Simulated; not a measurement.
Start of a relaxation of PtS2 on GaS (PtS2 octahedral (1T); layers strained to one cell):

```yaml
crystal:
  lattice:
    - [3.59134, 0.00000, 0.00000]
    - [-1.79567, 3.11019, 0.00000]
    - [0.00000, 0.00000, 28.20000]
  atoms:
    - { symbol: S, position: [0.66667, 0.33333, 0.31915] }
    - { symbol: Ga, position: [0.33333, 0.66667, 0.35780] }
    - { symbol: Ga, position: [0.33333, 0.66667, 0.44504] }
    - { symbol: S, position: [0.66667, 0.33333, 0.48369] }
    - { symbol: S, position: [0.33333, 0.66667, 0.59362] }
    - { symbol: Pt, position: [0.00000, 0.00000, 0.63723] }
    - { symbol: S, position: [0.66667, 0.33333, 0.68085] }
```

Calculation: PBE+D3(BJ) (plane waves to 420 eV, PAW). No spin–orbit coupling. Its k-point mesh 9×9×1, Fermi–Dirac width 0.01 eV. A dipole correction is on.

Held fixed: the whole cell; free forces relaxed under 0.012 eV/Å.

What does it relax into, and how much energy is released?

The energy falls by 0.016 eV, and the end has space group P3m1, which the start had and the run cannot lower; the largest move of an atom within the cell is 0.177 Å (S7).

```yaml
crystal:
  lattice:
    - [3.59134, 0.00000, 0.00000]
    - [-1.79567, 3.11019, 0.00000]
    - [0.00000, 0.00000, 28.20000]
  atoms:
    - { symbol: S, position: [0.66667, 0.33333, 0.32354] }
    - { symbol: Ga, position: [0.33333, 0.66667, 0.36227] }
    - { symbol: Ga, position: [0.33333, 0.66667, 0.44912] }
    - { symbol: S, position: [0.66667, 0.33333, 0.48766] }
    - { symbol: S, position: [0.33333, 0.66667, 0.58879] }
    - { symbol: Pt, position: [0.00000, 0.00000, 0.63142] }
    - { symbol: S, position: [0.66667, 0.33333, 0.67458] }
```
